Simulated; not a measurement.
Subject: the surface energy of the AlRh(110) slab, the mean of its two faces. Reaction: 7 AlRh (CsCl type) → cell A.

Cell A: a slab of AlRh (CsCl type, Pm-3m) cut along (110), 14 atoms, rectangular cell of 4.25 × 3.00 Å (12.7 Å²), symmetry Pmmm within 0.02 Å, 12.9 Å thick under 16 Å of vacuum, in-plane vectors held at the crystal's; planes from bottom to top: AlRh × 7; all atoms within 0.5 Å of the crystal's sites, in a cell too small to show a reconstruction; the host is a cell from a database of computed structures that this text hasn't matched to a measured one; spin state with PBE: run without spin, k-point mesh 11×15×1.
```
CELL_PARAMETERS angstrom
      4.24537     0.00000     0.00000
      0.00000     3.00193     0.00000
      0.00000     0.00000    28.73612
ATOMIC_POSITIONS crystal
  Al 0.00000 0.00000 0.27561
  Rh 0.50000 0.50000 0.28159
  Al 0.50000 0.00000 0.35122
  Rh 0.00000 0.50000 0.35403
  Al 0.00000 0.00000 0.42589
  Rh 0.50000 0.50000 0.42667
  Al 0.50000 0.00000 0.50000
  Rh 0.00000 0.50000 0.50000
  Al 0.00000 0.00000 0.57411
  Rh 0.50000 0.50000 0.57333
  Al 0.50000 0.00000 0.64878
  Rh 0.00000 0.50000 0.64597
  Al 0.00000 0.00000 0.72439
  Rh 0.50000 0.50000 0.71841
```

Reference: AlRh (CsCl type, Pm-3m), 2 atoms in the cell, the relaxed perfect crystal repeated, atoms not moved again; this is a cell from a database of computed structures that this text hasn't matched to a measured one; spin state with PBE: run without spin, k-point mesh 11×15×22 on the run's own vectors.

All numbers come from an electronic-structure code, plane waves with PAW, the program's default PAW set, cutoff 420 eV. The structures are at rest with PBE, within the held lattices. Neutral cells; Fermi-Dirac smearing of at most 0.10 eV in the solids, energies taken to zero width. A dispersion term (D3(BJ), or D4 for r2SCAN) was computed beside these levels and is taken off wherever the name lacks it. Static lattices, no vibrational contributions. No structure search was made; lower ones may exist. No correction for cell size.

Task: Estimate the value that PBE returns for this input.

Result: 1.77 J/m², for 7 AlRh (CsCl type) → cell A.
